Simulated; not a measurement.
We consider antifluorite Na₂O, described by HSE06 (plane waves, PAW).

Numerical settings: plane-wave cutoff 460 eV, 8×8×8 k mesh, Fermi–Dirac smearing 0.01 eV, scalar-relativistic PAW data made under PBE.

Properties against volume:

```json
[
 {"V (Å³/atom)": "13.181", "P (GPa)": "3.20", "direct gap at Γ (eV)": "3.740"},
 {"V (Å³/atom)": "13.528", "P (GPa)": "1.60", "direct gap at Γ (eV)": "3.614"},
 {"V (Å³/atom)": "13.875", "P (GPa)": "0.19", "direct gap at Γ (eV)": "3.494"},
 {"V (Å³/atom)": "14.271", "P (GPa)": "-1.20", "direct gap at Γ (eV)": "3.364"},
 {"V (Å³/atom)": "14.569", "P (GPa)": "-2.12", "direct gap at Γ (eV)": "3.271"}
]
```

A straight line through the gaps at Γ against ln V gives a volume deformation potential dE_g(Γ)/d ln V of -4.7 eV: the gap at Γ widens under compression.
